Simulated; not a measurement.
A stack in vacuum: Co-slab (√7×√7) on WSe2 (2×2), started at antiparallel, no shift (WSe2 trigonal-prismatic (1H); layers strained to one cell; started ferromagnetic); the local minimum reached from a spacing of 2.9 Å, and another start can end elsewhere.

Method: PBE+D3(BJ) (plane waves to 420 eV, PAW). Scalar-relativistic, without spin–orbit coupling; with elements this heavy it can move edges by tenths of an eV. Its k-point mesh 6×6×1, Fermi–Dirac width 0.05 eV. A dipole correction is on.

Task: Predict its spacing, binding and band alignment.

Result: 
```
Property                                                                                                                                                                  Result
----------------------------------------------------------------------------------  --------------------------------------------------------------------------------------------
gap between facing atomic planes                                                                                                                                          2.30 Å
step of the vacuum level across the stack (top less bottom)                                                                                                             +0.81 eV
in-plane strain of Co-slab against the same thin slab relaxed alone                                                                                                       +1.6 %
interaction energy of the frozen layers                                                                                                                             -90.2 meV/Å²
interaction energy without the D3 term at this geometry                                                                                                             -22.8 meV/Å²
work functions of the lower and upper faces                                                                                                                     4.18 and 4.98 eV
estimate of the barrier from a rigid shift of the sheet's edges                     withheld, since binding this strong or this close can mix the sheet's bands with the metal's
work function of the free Co-slab face                                                                                                                                   4.95 eV
electron barrier by the Schottky–Mott rule, from the layers frozen as in the stack                                                                                       1.50 eV
```
